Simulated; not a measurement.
Starting structure for SiH3 on the (100) surface of germanium (p(2x2) alternately buckled dimers; a constructed slab, bottom: dihydride, held), one in a cell of 66 Å², started at the site 'hollow Ge-Ge-Ge over Ge at depth 3.0 Å'.

```xyz
44
Lattice="8.1459 0.0000 0.0000 0.0000 8.1459 0.0000 0.0000 0.0000 30.5000" Properties=species:S:1:pos:R:3 pbc="T T T"
Ge     2.0365     0.0000    10.6178
Ge     6.1094     0.0000    10.6178
Ge     2.0365     4.0729    10.6178
Ge     6.1094     4.0729    10.6178
Ge     2.0365     2.0365    12.0578
Ge     6.1094     2.0365    12.0578
Ge     2.0365     6.1094    12.0578
Ge     6.1094     6.1094    12.0578
Ge    -0.0164     2.0385    13.4840
Ge     4.0894     2.0344    13.4840
Ge    -0.0164     6.1074    13.4840
Ge     4.0894     6.1115    13.4840
Ge    -0.0696     0.0000    14.9154
Ge     4.0857     0.0000    14.9220
Ge    -0.0127     4.0729    14.9220
Ge     4.1425     4.0729    14.9154
Ge     1.9986     0.0000    16.2559
Ge     6.0767     0.0000    16.4488
Ge     2.0744     4.0729    16.2559
Ge     6.1421     4.0729    16.4488
Ge     2.0365     2.0365    17.6672
Ge     6.1094     2.0365    17.9256
Ge     2.0365     6.1094    17.6672
Ge     6.1094     6.1094    17.9256
Ge     0.0882     1.9041    19.2789
Ge     3.9847     2.1688    19.2789
Ge     0.0882     6.2417    19.2789
Ge     3.9847     5.9771    19.2789
Ge     0.6398     0.0000    20.9146
Ge     3.0562     0.0000    20.0425
Ge     1.0167     4.0729    20.0425
Ge     3.4331     4.0729    20.9146
H      3.2426     0.0000     9.6127
H      0.8304     0.0000     9.6127
H      7.3155     0.0000     9.6127
H      4.9033     0.0000     9.6127
H      3.2426     4.0729     9.6127
H      0.8304     4.0729     9.6127
H      7.3155     4.0729     9.6127
H      4.9033     4.0729     9.6127
Si     5.9210     1.7888    20.5546
H      7.3210     1.7888    21.0546
H      5.2210     3.0012    21.0546
H      5.2210     0.5764    21.0546
```

Computed with PBE (plane waves to 420 eV, PAW).

Slab: 44 atoms, 11.3 Å thick at the start with caps and adatoms under the adsorbate (thin: gaps and levels are the slab's own); k 3x3x1, smearing 0.01 eV, dipole-corrected; 24 atoms held, the rest relaxed; no symmetry held; spin-polarised, no spin-orbit, no U, no dispersion correction. Held atoms (counted from 1): 1, 2, 3, 4, 5, 6, 7, 8, 9, 10, 11, 12, 13, 14, 15, 16, 33, 34, 35, 36, 37, 38, 39, 40.

Problem. Which atoms move most when this structure relaxes, how far, and what energy is gained?

Solution. the energy falls by 3.64 eV. The run ends with a moment of 0.3 μB a cell, a value that depends on the mesh. At the end it is bonded to Ge. In PBE it is, or lies within 0.03 eV of, the lowest of the starts that converged. Moves over a fifth of the largest (Å, atoms counted from 1):

```tsv
atom	Δx	Δy	Δz
H43	-1.21	-1.78	2.40
H44	-1.18	-1.79	2.39
Si41	-1.51	-1.78	2.11
H42	-1.43	-1.76	1.42
```

Path of the relaxation:

```json
[
 {"step": "1", "E − E_final (eV)": "3.642", "largest force component (eV/Å)": "2.664"},
 {"step": "7", "E − E_final (eV)": "2.084", "largest force component (eV/Å)": "0.619"},
 {"step": "13", "E − E_final (eV)": "1.214", "largest force component (eV/Å)": "0.224"},
 {"step": "19", "E − E_final (eV)": "0.613", "largest force component (eV/Å)": "0.407"},
 {"step": "26", "E − E_final (eV)": "0.049", "largest force component (eV/Å)": "0.102"},
 {"step": "32", "E − E_final (eV)": "0.014", "largest force component (eV/Å)": "0.064"},
 {"step": "38", "E − E_final (eV)": "0.002", "largest force component (eV/Å)": "0.069"},
 {"step": "45", "E − E_final (eV)": "0.000", "largest force component (eV/Å)": "0.018"}
]
```
